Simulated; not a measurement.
Start from Pt in the fcc (Cu type) structure (space group Fm-3m, No. 225).

```xyz
1
Lattice="0.0000 1.9851 1.9851 1.9851 0.0000 1.9851 1.9851 1.9851 0.0000" Properties=species:S:1:pos:R:3 pbc="T T T"
Pt     0.0000     0.0000     0.0000
```

Cartesian axes are those of the cell as printed.

All numbers come from plane-wave PAW DFT at the PBE level (unnamed code 420 eV), no SOC.

One thing is altered: a free-standing slab of 7 layers (7 atoms, 1 a layer) is cut normal to [111], with 15 Å of vacuum and the in-plane cell held at bulk.

Problem. What happens to the change of the spacing d23 from its bulk value of 2.292 Å?

Solution. The change of the spacing d23 from its bulk value of 2.292 Å is -0.6 %.

Problem. How does this affect the excess energy per area of both faces?

Solution. The excess energy per area of both faces (slab less bulk energy over the cell's area: twice a surface energy) is 3.0 J/m² (uncertain by up to 0.2 J/m²).

Slab and bulk use different k-meshes, which limits the precision of the excess energy. Whether these cells are dynamically stable was not tested. All final runs are without spin polarisation.
